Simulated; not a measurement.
## LaBi, response to strain

Take LaBi in the rock salt structure (space group Fm-3m, No. 225; a = 6.556 Å; relaxed with 0.1 eV smearing) as the base. Axes: x, y, z lie along the cube axes.

Strains are applied to the cell and any free atomic positions relax; under biaxial strain the out-of-plane vector relaxes too.

Method: PBEsol/PAW, no spin-orbit coupling.

Notes on the quantities. energy relative to the base: free energy F; pressure: mean of the normal stresses, compression positive.

| variant | space group | energy relative to the base | pressure | shortest interatomic distance |
|---|---|---|---|---|
| base | Fm-3m (No. 225) | 0 meV/atom | 0.0 GPa | 6.195 bohr |
| biaxial strain −3.52 %, plane normal [110], relaxed out of plane | Immm (No. 71) | +29 meV/atom | 2.6 GPa | 5.976 bohr |
| isotropic strain −4.77 % | Fm-3m (No. 225) | +139 meV/atom | 10.6 GPa | 5.899 bohr |
| uniaxial strain ε_zz = −0.71 % | I4/mmm (No. 139) | +0.8 meV/atom | 0.4 GPa | 6.151 bohr |
| uniaxial strain ε_zz = +0.88 % | I4/mmm (No. 139) | +1.1 meV/atom | -0.4 GPa | 6.195 bohr |
| tensor shear ε_xy = +2.22 % | Immm (No. 71) | +3.4 meV/atom | 0.0 GPa | 6.195 bohr |

Stability against distortions was not tested.
